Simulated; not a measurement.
# Element substitutions in ZrO2

The parent structure is ZrO$_{2}$ (space group P2_1/c, No. 14; a = 5.1893 Å, b = 5.2418 Å, c = 5.3790 Å, α = γ = 90.00°, β = 99.67°).

Each row replaces one element on all its sites; cell and atoms are relaxed.

Levels (PAW, earlier PAW set): PBE (420 eV, scalar-relativistic without spin-orbit coupling); r2SCAN (500 eV, no spin-orbit coupling).

The base cell above is that of PBE; each level relaxes its own structures.

| case | shortest interatomic distance, PBE | shortest interatomic distance, r2SCAN |
|---|---|---|
| O → F | 2.153 Å | ___ |
| Zr → Ti | 1.868 Å | 1.865 Å |
| Zr → Hf | 2.052 Å | ___ |

Q: What belongs in the blanks?

A: 
- O → F, shortest interatomic distance, r2SCAN: 2.145 Å
- Zr → Hf, shortest interatomic distance, r2SCAN: 2.041 Å

PBE lies above r2SCAN in every row, by 0.003 Å to 0.011 Å. They put the cases in the same order.

Whether these cells are dynamically stable was not tested. As relaxed here, ZrF2 is a hypothetical phase, not in the database extracts checked. All final runs are without spin polarisation. This is not the structure that TiO2 has at room temperature and ambient pressure.
